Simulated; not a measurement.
## rocksalt MgO (Fm-3m) under biaxial stress in the (001) plane

Cell and atoms are relaxed with r2SCAN to each stress (compression positive); bands and masses by r2SCAN, rigid bands (plane waves, PAW, scalar-relativistic). Strains are changes of length against the unloaded cell.

```xyz
2
Lattice="0.0000 2.1022 2.1022 2.1022 0.0000 2.1022 2.1022 2.1022 0.0000" Properties=species:S:1:pos:R:3 pbc="T T T"
Mg     0.0000     0.0000     0.0000
O      2.1022     2.1022     2.1022
```

```json
[
 {"stress (GPa)": "-2.00", "strain [001] (%)": "-0.36", "strain [100] (%)": "0.60", "gap (eV)": "5.594", "mₑ* [001]": "0.38", "mₑ* [100]": "0.37", "mₕ* [001]": "2.2", "mₕ* [100]": "2.3"},
 {"stress (GPa)": "-1.00", "strain [001] (%)": "-0.18", "strain [100] (%)": "0.29", "gap (eV)": "5.641", "mₑ* [001]": "0.37", "mₑ* [100]": "0.37", "mₕ* [001]": "2.2", "mₕ* [100]": "2.3"},
 {"stress (GPa)": "0", "strain [001] (%)": "0", "strain [100] (%)": "0", "gap (eV)": "5.686", "mₑ* [001]": "0.37", "mₑ* [100]": "0.37", "mₕ* [001]": "2.3", "mₕ* [100]": "2.3"},
 {"stress (GPa)": "1.00", "strain [001] (%)": "0.17", "strain [100] (%)": "-0.28", "gap (eV)": "5.719", "mₑ* [001]": "0.37", "mₑ* [100]": "0.38", "mₕ* [001]": "2.3", "mₕ* [100]": "2.2"},
 {"stress (GPa)": "2.00", "strain [001] (%)": "0.35", "strain [100] (%)": "-0.56", "gap (eV)": "5.752", "mₑ* [001]": "0.37", "mₑ* [100]": "0.38", "mₕ* [001]": "2.3", "mₕ* [100]": "2.2"}
]
```

[001] is the normal of the loaded plane; [010] strains as [100]. Masses are conductivity masses at 300 K in electron masses.

**Question.** From the two loads next to zero, find the biaxial modulus and the ratio of out-of-plane to in-plane strain.

**Answer.** Between -1.00 and 1.00 GPa the strain along [100] changes by -0.57 % and that along [001] by 0.35 %. The modulus is 2.00/0.0057 = 350 GPa and the ratio of the strains 0.61 (r2SCAN, atoms relaxed). For a cubic (001) plane the ratio is 2C₁₂/C₁₁ and the modulus C₁₁ + C₁₂ − 2C₁₂²/C₁₁, which gives C₁₁ ≈ 310 GPa and C₁₂ ≈ 96 GPa.

**Question.** How fast does the gap move on either side of zero load?

**Answer.** Under tension, (5.641 − 5.686) eV over -1.00 GPa = 45 meV/GPa, or about -16 eV per unit strain; under compression, (5.752 − 5.686) eV over 2.00 GPa = 33 meV/GPa, or about -12 eV per unit strain. The two slopes part by 12 meV/GPa; band edges are resolved to about 0.002 eV, so the kink at zero load is real within this calculation. Biaxial load of either sign splits the threefold valence-band top, and the upper level sets the gap, which adds to its fall under tension and holds back its rise under compression.

Masses are those of dilute carriers in rigid bands with one relaxation time, without polarons. Third decimals of gaps are kept for the arithmetic. Spin-orbit coupling is left out. Every relaxation keeps the rocksalt phase (space group I4/mmm under this load), so a transition, a distortion that breaks the symmetry or fracture can't show.
